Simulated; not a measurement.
**H on the 1x1 (0001) surface of Ti3Al (cut with top plane Al + 3 Ti), one in a 1x1 cell, started at the site 'top Al'**

Host crystal: Ti3Al, a metal or without a clear band gap (PBE).

Level of theory: PBE (plane waves to 420 eV, PAW).

Slab: 17 atoms, 7.1 Å thick at the start under the adsorbate (thin: gaps and levels are the slab's own); k 6x6x1, smearing 0.1 eV, dipole-corrected; 8 atoms held, the rest relaxed; start symmetry kept, larger cells not searched; no spin, no spin-orbit, no U, no dispersion correction. At the end it is bonded to Al. In PBE this state lies 1.75 eV over the lowest of the starts that converged ('top Ti').

- adsorption energy against ½ H2(g) = 0.55 eV
- work function of the top face = 4.22 eV
- change of the work function = -0.082 eV
- change of the step from the bottom to the top vacuum level, against the clean slab = -0.088 eV
- energy released by relaxation = 0.073 eV
- height of the binding atom over the mean of the host atoms within 0.3 Å of the top one = 1.740 Å
- nearest host atoms of the binding atom = Al at 1.66 Å, Ti at 3.38 Å, Ti at 3.38 Å
- largest move of a host atom = 0.08 Å
- caution = the clean host was not checked against rearrangement in a larger or rattled cell
- cost = very roughly 90 core-seconds

A negative adsorption energy means that the adsorbate is more stable on the surface than in its reference.
